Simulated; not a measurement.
# A self-consistent single point of NaCl (Fm-3m, 2 atoms in the cell) with the unnamed code

Computed with HSE06, PAW files made with PBE (plane waves; the unnamed code).

Input:

Unnamed-code input:
```yaml
crystal:
  lattice:
    - [0.000000, 2.823403, 2.823403]
    - [2.823403, 0.000000, 2.823403]
    - [2.823403, 2.823403, 0.000000]
  atoms:
    - { symbol: Na, position: [0.000000, 0.000000, 0.000000] }
    - { symbol: Cl, position: [0.500000, 0.500000, 0.500000] }
basis:
  ecutwfc: 420.0 eV
kpoints:
  mp_grid: { grid: [5, 5, 5] }
hamiltonian:
  xc: hse06
  pseudopotentials: { paw: { folder: ./paw }, kind: paw }
scf:
  occupations: { method: gaussian, width: 0.05 eV }
output:
  forces: true
  eigenvalues: true
  stress: true
```

Output (repeated stretches shortened):

```
WARN output.stress: scf.convergence.dr2_threshold = 1e-7 eV (the SCF's general default) is looser than the 2e-10 eV advised for a printed stress (1e-10 eV for …
WARN output.stress: scf.exx.energy_threshold = 1e-6 eV is looser than the 2e-8 eV advised for a stress under a hybrid functional (1e-8 eV for each atom of the …
WARN dft: RAYON_NUM_THREADS=1 ignored (pool sized by the plan → 1); use --threads N
Pseudopotentials: kind: paw
Pseudopotential: Na, paw, valence charge 9
Pseudopotential: Cl, paw, valence charge 7
Crystal: 2 atoms, lattice volume = 45.014 Å³
Basis set: ecut = 420 eV, 893 PW (Γ), exchange–correlation on 54×54×54 points (8 copies of the dense FFT grid, shifted against one another)
Bands: 12, of which v1, the nominal top of the filled ones, is band 8 counted from 1 (7 counted from 0)
Symmetry: 48 space group operations
Space group: Fm-3m (ITA 225), of the structure as read, at distance tolerance 3.6e-5 Å
k-points: 10 of 125
PAW frozen core: Na, regenerated for the run's functional, and the local potential with it
PAW frozen core: Cl, regenerated for the run's functional, and the local potential with it
Initial density: superposition of atomic densities (chi_scale 0.1, normalization cell, long waves kept (reshape's long-wave potential 0.00 eV rms))
Initial wavefunctions: pseudopotential atomic-orbital guess
Eigensolver: davidson
Functional: x = pbe(κ = 0.804, μ = 0.2195149727645171), c = pbe(β = 0.06672455060314922), warm-up for x = pbe(κ = 0.804, μ = 0.2195149727645171) + 0.25 (exact − pbe) at short range (hse, ω = 0.20786987370883472 Å⁻¹), c = pbe(β = [...]
   [... inner SCF lines left out ...]
SCF 1 stopped early in 4 iterations: F = -2569.552028 eV  dr2 = 8.40e-4
Functional: x = pbe(κ = 0.804, μ = 0.2195149727645171) + 0.25 (exact − pbe) at short range (hse, ω = 0.20786987370883472 Å⁻¹), c = pbe(β = 0.06672455060314922); HSE06 as pw.x's `hse` composes it (authors' and Libxc's form: `xc: wpbeh`)
Exchange kernel: α = 0.2500, screened, ω = 0.2079 Å⁻¹, Wigner–Seitz truncation, v(0) = 1043.9846 eV·Å³, q-mesh 5×5×5, nearest image of the exchange supercell L = 19.96 Å, pair-density grid 15×15×15, without the augmentation charges, whose exchange [...]
SCF 2 stopped early in 5 iterations: F = -2570.500653 eV  dr2 = 7.82e-7
hybrid outer 1: dexx = +1.846e-3 eV, tail = 1.41e-5 eV
Exchange kernel: α = 0.2500, screened, ω = 0.2079 Å⁻¹, Wigner–Seitz truncation, v(0) = 1043.9846 eV·Å³, q-mesh 5×5×5, nearest image of the exchange supercell L = 19.96 Å, pair-density grid 15×15×15, without the augmentation charges, whose exchange [...]
SCF 3 converged in 3 iterations: F = -2570.500597 eV  dr2 = 3.63e-9
hybrid outer 2: dexx = +8.616e-8 eV, tail = 1.06e-8 eV, Δε = 2.12e-3 eV (about 1.10e-4 eV left of the loop's levels)
hybrid SCF converged: 2 outer / 8 inner (+4 warm-up), last move |dexx| = 8.62e-8 eV, tail = 1.06e-8 eV
Stability not checked (fock_operator)
Free energy (F): -2570.500597 eV
Frozen-core exchange: fock
Harris-Foulkes:  -2570.500597 eV  (|F-HF|=8.44e-10)
Internal energy: -2570.500597 eV  (E = F + TS)
E sigma→0 (E₀):  -2570.500597 eV
Fermi energy:    3.259674 eV
--- Per-component energies (eV) ---
  E_band       = -274.042304
  E_kinetic    = 267.624957
  E_local      = -1682.740543  (includes V_loc(G=0)·N_el)
  E_nonlocal   = 309.698771
  E_hartree    = 569.070141
  E_xc         = -117.044282
  E_vxc        = -132.179642  (∫ρ·V_xc dr)
  E_exx        = -58.421092  (= α·E_x^exact, valence–valence)
  E_paw        = -923.518309  (= ΣΔE_a)
  E_vpaw       = -57.745578  (= ΣTr[D̂ρ^β])
  E_aug_tail   = 0.000140  (compensation charges beyond the density's cutoff)
  E_ewald      = -935.025319
  E_core_change = -0.145062  (= ΣΔE_core)
  E_smearing   = -0.000000  (= −TS)
  E_closure    = -0.000000  (closes the sum)
  Σ components = -2570.500597   (vs F -2570.500597, Δ=4.55e-13)
--- Forces (eV/Å), atoms counted from 1 ---
  atom   1  Na     0.00000000    -0.00000000    -0.00000000
  atom   2  Cl     0.00000000    -0.00000000     0.00000000
  max |Σ_I F_I| component: 1.74e-29 eV/Å
--- Stress (GPa, compression-positive) ---
        0.084016      -0.000000       0.000000
       -0.000000       0.084016      -0.000000
       -0.000000       0.000000       0.084016
  P = ⅓ Tr σ = 0.0840 GPa (0.840 kbar)
  The stress holds the Pulay correction. Without it, at fixed plane waves, as pw.x and ABINIT print it: P = 0.0744 GPa
--- Band table (eV; the first three rows and the last of 10) ---
  k-point 0: bands = ["-52.6360", "-22.8014", "-22.8014", "-22.8014", "-13.8104", "0.0272", "0.0272", "0.0272", "6.4918", "12.5735", "12.5735", "12.5735"]
  k-point 1: bands = ["-52.6357", "-22.8109", "-22.8019", "-22.8019", "-13.6917", "-0.7947", "-0.0740", "-0.0740", "7.5922", "11.5969", "12.9106", "12.9106"]
  k-point 2: bands = ["-52.6353", "-22.8261", "-22.8027", "-22.8027", "-13.4895", "-1.8412", "-0.2296", "-0.2296", "8.5921", "11.9276", "12.5521", "12.5521"]
  k-point 9: bands = ["-52.6350", "-22.8185", "-22.8119", "-22.8075", "-13.4040", "-1.4770", "-0.9853", "-0.5870", "10.3091", "10.6883", "11.1022", "13.6600"]
```

The run converged, with 12 iterations in all over 3 SCF loops.

The starting cell comes from a database of computed structures (which also holds hypothetical and non-ambient phases and stackings), without a prior relaxation at this level. Its lattice was rescaled by a random factor within 2.5 % of one. The unnamed code's pressure includes its estimate of the finite-basis (Pulay) stress.
